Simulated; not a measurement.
Base system: BP in the zinc blende structure (space group F-43m, No. 216; a = 4.520 Å). Axes: x, y, z lie along the cube axes.

Calculations: PBEsol, scalar-relativistic without spin-orbit coupling.

Perturbation: the cell is compressed by 1.00 % along z with no lateral relaxation, atoms relaxed at fixed cell.

Predict the stress tensor and what it implies for the stiffness.

Stress of the strained cell less that of the base (GPa, compression positive):
```
   0.85    0.00    0.00
   0.00    0.85    0.00
   0.00    0.00    3.50
```

Then −Δσ_ii/ε with ε = -0.0100 gives relaxed-ion elastic constants: C33 ≈ 350 GPa, C13 ≈ 85 GPa and C23 ≈ 85 GPa.

No phonon test of stability was made.
